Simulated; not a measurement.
Step 5 of the relaxation of Al on the Hf site + 1 H in monoclinic HfO2, charge 0: positions (Å) and forces (eV/Å). Method: PBE, PAW (plane waves to 420 eV). 2×2×2 shifted k-points, no spin polarisation. The relaxation began from host sites, with small random moves. Other starts of this defect can end lower.

```
97
Lattice="10.3230 0.0000 0.0034 0.0000 10.4240 0.0000 -1.8001 0.0000 10.5525" Properties=species:S:1:pos:R:3:forces:R:3 pbc="T T T"
Al     1.1727     0.0851     0.9434   -0.1294   -0.3197   -0.2794
Hf     0.9746     2.3707     3.8397    0.1265    0.4209   -0.0127
Hf     3.4431     2.7900     1.5494    0.0292   -0.2322   -0.0516
Hf     3.0543     5.0169     4.1748    0.0634    0.0507    0.0405
O     -0.3717     0.9203     4.4931   -0.0328   -0.0030   -0.1667
O      0.1073     1.5848     1.8050   -0.6431    0.9438    0.7473
O      1.4762     3.8832     5.1876   -0.0083   -0.0542   -0.0938
O      1.8954     3.9641     2.5388   -0.1171   -0.0319    0.0537
O      2.4837     1.3435     2.8869   -0.0324    0.3808    0.1921
O      2.7457     1.2564     0.2102   -0.0634    0.0730    0.2052
O      4.2296     3.4995     3.4583    0.0598    0.1066   -0.0190
O      4.6516     4.3288     0.8051    0.0030    0.0467    0.0168
Hf     0.3331     0.2236     6.3934    0.0715    0.0362    0.0803
Hf    -0.1459     2.3466     9.0738    0.0757    0.0080   -0.0477
Hf     2.5813     2.8626     6.8530    0.0315   -0.0574    0.0046
Hf     2.1045     4.9931     9.4662    0.0311   -0.0135    0.0299
O     -1.2999     0.8568     9.8232   -0.0279    0.1097    0.0071
O     -0.8837     1.6826     7.1576    0.0112    0.0172   -0.0208
O      0.5234     3.8440    10.4521   -0.0081    0.0144   -0.0570
O      0.9828     3.9634     7.8076   -0.0131    0.0119    0.0034
O      1.4610     1.2835     8.0773   -0.0491    0.0510    0.0841
O      1.9545     1.3441     5.4598   -0.1130   -0.0115    0.1464
O      3.3308     3.5149     8.7168   -0.0269    0.0508   -0.0010
O      3.7949     4.3381     6.0824   -0.0105   -0.0123   -0.0274
Hf     1.2211     5.4177     1.1055   -0.0618    0.0744   -0.0991
Hf     0.7963     7.6209     3.7161   -0.0409    0.0316    0.0702
Hf     3.4153     8.0917     1.5269    0.0044    0.0764    0.0244
Hf     3.0340    10.2053     4.1515   -0.0233   -0.0365   -0.0437
O     -0.3858     6.0839     4.4454    0.0160    0.0010   -0.0406
O      0.0310     6.9182     1.8268    0.0381   -0.0615    0.0050
O      1.4495     9.0977     5.1402   -0.0235   -0.0592   -0.0249
O      1.8577     9.2648     2.4296    0.0613    0.1875    0.0960
O      2.3690     6.5003     2.7555   -0.0091    0.0726    0.0008
O      2.7966     6.5533     0.1272   -0.0288   -0.0136    0.0057
O      4.2110     8.7123     3.4278   -0.0283    0.0075   -0.0353
O      4.6824     9.5278     0.7929   -0.0361   -0.0426    0.0060
Hf     0.3454     5.4481     6.3790    0.0032    0.0506    0.0621
Hf    -0.1199     7.5988     9.0166    0.0454    0.0391   -0.0124
Hf     2.5880     8.0547     6.8182   -0.0218    0.0339    0.0049
Hf     2.0841    10.2170     9.4802    0.0395   -0.0034    0.0087
O     -1.3222     6.1001     9.7462   -0.0148   -0.0294    0.0139
O     -0.8711     6.9194     7.1054    0.0111   -0.0140   -0.0377
O      0.4842     9.0986    10.4332    0.0014   -0.0691   -0.0257
O      0.9842     9.1630     7.7969    0.0077    0.0078   -0.0489
O      1.4711     6.4898     8.0428   -0.0311    0.0226   -0.0239
O      1.9257     6.5635     5.3985    0.0015    0.0007    0.0053
O      3.3270     8.7339     8.7144   -0.0064   -0.0120    0.0055
O      3.7924     9.5293     6.0725   -0.0085    0.0080   -0.0278
Hf     6.3855     0.2173     1.0872   -0.0168    0.0754   -0.0637
Hf     5.9351     2.3755     3.7419    0.0170    0.0706   -0.0721
Hf     8.4274     2.9226     1.4024    0.9404   -0.1925    0.3940
Hf     8.2396     4.9565     4.1413   -0.0001   -0.1620   -0.1000
O      4.7672     0.8839     4.4750    0.0589   -0.0338    0.0305
O      5.2084     1.7276     1.8277    0.0073    0.0119    0.0136
O      6.6308     3.8731     5.1263    0.0037    0.0146   -0.0082
O      7.0177     3.9776     2.4698   -0.0217    0.0640    0.1228
O      7.5464     1.2945     2.7243    0.0255   -0.0771    0.0476
O      7.9627     1.3782     0.0862   -0.0983   -0.1099   -0.0658
O      9.4004     3.3589     3.3413   -0.0492    0.3594    0.0924
O      9.7992     4.2995     0.7684    0.0751    0.0826    0.0716
Hf     5.5076     0.2104     6.3662   -0.0181    0.0820    0.0254
Hf     5.0303     2.3661     8.9719    0.0413    0.0319    0.1206
Hf     7.7502     2.8273     6.8099   -0.0192   -0.0153   -0.0279
Hf     7.2876     5.0108     9.4266   -0.1174   -0.0359    0.0136
O      3.8192     0.9075     9.7510   -0.0041   -0.0145    0.0187
O      4.2917     1.7108     7.1088    0.0311    0.0046   -0.0124
O      5.6314     3.9102    10.3884    0.0478    0.0859   -0.1710
O      6.1590     3.9556     7.7708    0.0355   -0.0163   -0.0460
O      6.6437     1.2687     8.0301    0.0012   -0.0790   -0.0486
O      7.0953     1.3402     5.3886    0.0762   -0.0018    0.0063
O      8.4808     3.4992     8.7114    0.0420   -0.0169    0.0159
O      8.9809     4.2855     6.0324    0.0074    0.0057    0.0082
Hf     6.3341     5.5148     1.0843    0.0607   -0.1908   -0.0398
Hf     5.9671     7.6094     3.7175    0.0185   -0.0215   -0.0038
Hf     8.6756     8.0815     1.5183   -0.0855   -0.0781    0.0017
Hf     8.2188    10.2309     4.1648   -0.0980   -0.0294    0.0487
O      4.7627     6.1193     4.4656   -0.0168    0.0277   -0.0129
O      5.1691     6.9661     1.8324   -0.0380    0.0677    0.0609
O      6.6185     9.0920     5.1346    0.0130   -0.0154   -0.0050
O      7.0691     9.1800     2.5059   -0.0428   -0.0275    0.0120
O      7.5302     6.4761     2.7526    0.0019    0.0334   -0.0399
O      7.9676     6.5789     0.1010    0.0263    0.0281    0.0267
O      9.3858     8.7064     3.4405    0.0542    0.0551    0.0003
O      9.8975     9.5338     0.7922   -0.0622   -0.1054    0.0239
Hf     5.5158     5.4485     6.3590    0.0702   -0.0270    0.0349
Hf     5.0494     7.6233     9.0003   -0.0583   -0.0139    0.0159
Hf     7.7389     8.0460     6.7946    0.0197   -0.0667   -0.0284
Hf     7.3299    10.2081     9.4640   -0.2017   -0.0557   -0.0848
O      3.8107     6.1426     9.7443    0.0156   -0.0078   -0.0075
O      4.3057     6.9340     7.1082   -0.0147    0.0093    0.0082
O      5.7318     9.1163    10.4292   -0.0430   -0.0010   -0.0898
O      6.1526     9.1511     7.7709    0.0172    0.0268    0.0578
O      6.6414     6.4906     8.0189   -0.0041   -0.0090   -0.0252
O      7.1163     6.5404     5.3736   -0.0258    0.0801    0.0474
O      8.4896     8.7131     8.6946    0.0075   -0.0235   -0.0467
O      8.9466     9.5424     6.0655    0.0098   -0.0247   -0.0415
H     -0.4834     1.9322     2.5786    0.1877   -1.6211   -1.0016
```

The cell's energy here lies 1.84 eV above the relaxed end, reached after 19 steps.
